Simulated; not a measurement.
Consider MoSe2 in the 2H-MoS2 type structure (space group P6_3/mmc, No. 194; a = 3.2770 Å, c = 12.7310 Å; layered, stacked along the Cartesian z axis). Axes: x lies along a and z along c of the hexagonal cell.

(Cell as relaxed with PBE-D3(BJ).)

Levels (PAW, earlier PAW set): PBE-D3(BJ) (420 eV, no spin-orbit coupling); r2SCAN+rVV10 (500 eV, spin-orbit coupling left out).

Each level relaxes its own structure.

```json
[
 {"base": "volume per atom", "PBE-D3(BJ)": "19.73 Å³", "r2SCAN+rVV10": "20.64 Å³"},
 {"base": "lattice parameter a", "PBE-D3(BJ)": "327.7 pm", "r2SCAN+rVV10": "330.5 pm"},
 {"base": "band gap", "PBE-D3(BJ)": "0.74 eV", "r2SCAN+rVV10": "0.98 eV"}
]
```

It is then changed as follows: biaxial strain +2.08 %, plane normal [001], relaxed out of plane (Cartesian); in-plane vectors clamped, the third vector and the atoms free.

| quantity | PBE-D3(BJ) | r2SCAN+rVV10 |
|---|---|---|
| shortest interatomic distance | 254.0 pm | ___ |
| out-of-plane strain | -0.84 % | ___ |
| mean in-plane stress (compression positive) | -4.3 GPa | ___ |

Task: What does r2SCAN+rVV10 give?

Result: 
- shortest interatomic distance, r2SCAN+rVV10: 254.3 pm
- out-of-plane strain, r2SCAN+rVV10: -0.99 %
- mean in-plane stress (compression positive), r2SCAN+rVV10: -4.4 GPa

PBE-D3(BJ)'s shortest interatomic distance lies 0.23 pm below r2SCAN+rVV10's (0.1 %); PBE-D3(BJ)'s out-of-plane strain lies 0.156 % above r2SCAN+rVV10's; PBE-D3(BJ)'s in-plane stress lies 0.1 GPa above r2SCAN+rVV10's. Neither level is exact; r2SCAN+rVV10 is the comparison here, not a measurement.

Whether these cells are dynamically stable was not tested.
